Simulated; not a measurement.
Base system: MgTe in the zinc blende structure (space group F-43m, No. 216).

```
CELL_PARAMETERS angstrom
      0.00000     3.25469     3.25469
      3.25469     0.00000     3.25469
      3.25469     3.25469     0.00000
ATOMIC_POSITIONS crystal
  Mg 0.00000 0.00000 0.00000
  Te 0.25000 0.25000 0.25000
```

Cartesian axes are those of the cell as printed.

All numbers come from plane-wave PAW DFT at the PBE level (unnamed code 420 eV), no spin-orbit coupling.

Modification: the cell is compressed by 1.00 % along z with no lateral relaxation; the atoms relax in the strained cell.

Predict the stress tensor and what it implies for the stiffness.

Stress of the strained cell less that of the base (GPa, compression positive):
```
   0.30    0.00    0.00
   0.00    0.30    0.00
   0.00    0.00    0.44
```

Then −Δσ_ii/ε with ε = -0.0100 gives relaxed-ion elastic constants: C33 ≈ 44 GPa, C13 ≈ 30 GPa and C23 ≈ 30 GPa.

No phonon test of stability was made.
